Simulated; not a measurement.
An input for GaN 2H (hh) (in a parent form that need not be the stable one):

Input:
```yaml
crystal:
  lattice:
    - [3.2173359, 0.0, 0.0]
    - [-1.6086679, 2.7862946, 0.0]
    - [0.0, 0.0, 5.2538874]
  atoms:
    - { symbol: Ga, position: [0.0, 0.0, 0.0] }
    - { symbol: N, position: [0.0, 0.0, 0.375] }
    - { symbol: Ga, position: [0.3333333, 0.6666667, 0.5] }
    - { symbol: N, position: [0.3333333, 0.6666667, 0.875] }
basis:
  ecutwfc: 420
  ecutrho_ratio: 4
  xc_grid: 2
kpoints:
  mp_grid: { grid: [9, 9, 5] }
hamiltonian:
  xc: pbe
  dispersion: none
  pseudopotentials: { kind: paw }
scf:
  n_extra_bands: 8
  occupations: { method: fermi_dirac, width: 0.01 }
output:
  forces: true
  stress: true
  eigenstates:
    kpoints:
      - [0, 0, 0]
      - [0.5, 0, 0]
      - [0.5, 0, 0.5]
    e_range: [-4.0, 6.0]
    localisation: true
relax:
  f_tol: 0.01
  max_steps: 60
  cell: { stress_tol: 0.03 }
```

Calculation: PBE (plane waves to 420 eV, PAW). No spin–orbit coupling. Its k-point mesh 9×9×5, Fermi–Dirac width 0.01 eV.

Task: What does the end of the output print (band table and long remarks left out, numbers rounded to eight decimals)?

Result: 
```
SCF converged after 5 iterations
Free energy (F): -8335.837302 eV
Harris-Foulkes:  -8335.837302 eV  (|F-HF|=0.00e0)
Internal energy: -8335.837302 eV  (E = F + TS)
E sigma→0 (E₀):  -8335.837302 eV
Fermi energy:    10.119273 eV
--- Per-component energies (eV) ---
  E_band       = -24.109289
  E_kinetic    = 492.181703
  E_local      = -3949.719129  (includes V_loc(G=0)·N_el)
  E_nonlocal   = 948.674412
  E_hartree    = 1813.676955
  E_xc         = -256.801845
  E_vxc        = -267.223921  (∫ρ·V_xc dr)
  E_paw        = -4240.958076  (= ΣΔE_a)
  E_vpaw       = -875.376341  (= ΣTr[D̂ρ^β])
  E_aug_tail   = 0.000157  (compensation charges beyond the density's cutoff)
  E_ewald      = -3142.891479
  E_smearing   = 0.000000  (= −TS)
  E_closure    = 0.000000  (closes the sum)
  Σ components = -8335.837302   (vs F -8335.837302, Δ=0.00e0)
--- Forces (eV/Å), atoms counted from 1 ---
  atom   1  Ga    0.00000000     0.00000000     0.00005093
  atom   2  N      0.00000000     0.00000000    -0.00005107
  atom   3  Ga     0.00000000    0.00000000     0.00005093
  atom   4  N      0.00000000     0.00000000    -0.00005107
  max |Σ_I F_I| component: 2.76e-7 eV/Å
--- Stress (GPa, compression-positive) ---
       -0.004631       0.000000       0.000000
       0.000000      -0.004631       0.000000
        0.000000       0.000000      -0.006618
  P = ⅓ Tr σ = -0.0053 GPa (-0.053 kbar)
--- Relaxed structure (5 steps of the walk, 5 accepted, 1 SCFs on fresh bases) ---
  F+E_penalty+E_count = -8335.83730201 eV   max|allowed force component| = 5.100e-5 eV/Å   (the final SCF, on the basis selected at the relaxed cell)
  cell:  # Å, volume = 47.0338 Å³
    - [3.21839593, -2.88770248e-8, 0.0]
    - [-1.60919794, 2.78721265, 0.0]
    - [0.0, 0.0, 5.24324946]
  atoms:
    - { symbol: Ga, position: [0.0, 0.0, -0.00086332] }
    - { symbol: N, position: [0.0, 0.0, 0.37586332] }
    - { symbol: Ga, position: [0.33333333, 0.66666667, 0.49913668] }
    - { symbol: N, position: [0.33333333, 0.66666667, 0.87586332] }
```

Cost: roughly 20 core-seconds.
